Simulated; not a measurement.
# Bare LiF wire along [100], square section, 18 atoms a period

Levels: PBE (plane waves to 420 eV, PAW); r2SCAN (plane waves to 500 eV, PAW); HSE06 run with an electronic-structure code. Unmarked values and the geometry are of the first. Mesh 1×1×8. No spin polarisation. It repeats along c; a and b span vacuum. An idealised model, cut from the bulk lattice. Only distortions within the start's symmetry and period were free. HSE06 ran on a 1×1×5 mesh and at PBE's edge points. Buckling under compression is shut out by symmetry and the short period.

- period along the axis (18 atoms) = 3.790 Å
- largest distance between nuclei across the axis = 5.75 Å
- energy over the bulk LiF = +106 meV/atom
- PBE gap = 6.78 eV, indirect, from the zone edge to Γ
- electron mass along the axis (PBE) = 0.98 mₑ
- hole mass along the axis (PBE) = 2.8 mₑ
- valence and conduction edges under the vacuum level (PBE) = 7.73 and 0.94 eV
- r2SCAN gap at this geometry = 7.67 eV
- HSE06 gap at this geometry = 8.57 eV
- axial stiffness dF/dε = 65 nN

```xyz
18
Lattice="15.5000 0.0000 0.0000 0.0000 15.5000 0.0000 0.0000 0.0000 3.7898" Properties=species:S:1:pos:R:3 pbc="T T T"
Li     5.8102     5.8102     0.0000
F      5.7185     5.7185     1.8949
F      5.6629     7.7500     0.0000
Li     5.7156     7.7500     1.8949
Li     5.8102     9.6898     0.0000
F      5.7185     9.7815     1.8949
F      7.7500     5.6629     0.0000
Li     7.7500     5.7156     1.8949
Li     7.7500     7.7500     0.0000
F      7.7500     7.7500     1.8949
F      7.7500     9.8371     0.0000
Li     7.7500     9.7844     1.8949
Li     9.6898     5.8102     0.0000
F      9.7815     5.7185     1.8949
F      9.8371     7.7500     0.0000
Li     9.7844     7.7500     1.8949
Li     9.6898     9.6898     0.0000
F      9.7815     9.7815     1.8949
```
